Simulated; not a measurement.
Functionals compared on O on monolayer 1H MoS2, one in a 3x3 cell, started at the site 'top S', in the program (plane waves, PAW). The structure was relaxed with PBE; the other rows are single points on it, each with its references at the same level. Cutoff 420 eV (500 eV for r2SCAN). The points keep PBE's geometry, so relaxation under each of the other functionals is left out. All four functionals used the same 2x2x1 mesh.

Host crystal: monolayer 1H MoS2, with a band gap (PBE, scalar-relativistic without spin-orbit coupling).

Model: 28-atom slab, 2x2x1 mesh, Fermi-Dirac 0.01 eV, dipole correction, 1 atoms held, the rest relaxed; held to the part of the start's symmetry that mesh and held atoms allow; spin-polarised, no spin-orbit, no U, no dispersion correction. The starting moment vanished. It is one chosen start, not shown to be the lowest state of the adsorbate. These notes are the PBE run's. r2SCAN: The program's check for a lower electronic state was not made. HSE06: The program's check for a lower electronic state was not made. Adsorption energies are against ½ O2(g). A negative adsorption energy means that the adsorbate is more stable on the surface than in its reference.

```tsv
functional	adsorption energy (eV)	magnetic moment of the cell (μB)
PBE	-0.48	0.00
RPBE	-0.30	0.00
r2SCAN	-0.50	0.00
HSE06	-0.35	0.00
```

The program is a code for electronic structure.
